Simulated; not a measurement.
# How the bulk modulus B0 of Si (P6₃/mmc, No. 194, 4 atoms in the cell; start mp-165; another form than the element's usual one) moves with the method

No measured value is used here.

```json
[
 {"level (code)": "LDA", "value (GPa)": "96.8", "cell (Å³/atom)": "19.68"},
 {"level (code)": "PBEsol", "value (GPa)": "[?]", "cell (Å³/atom)": "20.03"},
 {"level (code)": "r²SCAN", "value (GPa)": "97.1", "cell (Å³/atom)": "20.16"}
]
```

Complete the blanks.


- PBEsol, value (GPa): 94.1

LDA, PBEsol, r²SCAN: the bulk modulus is −V dP/dV from two relaxed cells at ±2 % in volume. LDA, PBEsol, r²SCAN: the relaxation could not lower the start's symmetry, so the cell can be a saddle point above a distorted one. Each level is taken at its own relaxed cell. Cutoffs differ between the levels. The program's density-functional and Hartree–Fock values are scalar-relativistic unless marked +SOC, with PAW data made under PBE.

A start named mp-… is a Materials Project structure, which need not be a measured phase.
